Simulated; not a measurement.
Results of PBEsol+SOC (plane waves, PAW) for cubic perovskite CsPbF₃.

Settings: plane-wave cutoff 520 eV, 8×8×8 k mesh, Fermi–Dirac smearing 0.01 eV, PAW data made under PBE.

Computed at the level's own relaxed cell.

**Question.** What does this level give for the bulk modulus B0, volume per atom, pressure derivative B′ of the bulk modulus, lattice parameter a, band gap and direct gap at Γ?

**Answer.** 
* **bulk modulus B0**: 44.6 GPa
* **volume per atom**: 22.26 Å³/atom
* **pressure derivative B′ of the bulk modulus**: 4.9
* **lattice parameter a**: 4.810 Å
* **band gap**: 1.52 eV (direct)
* **direct gap at Γ**: 7.96 eV

The result took roughly 9 core-minutes.
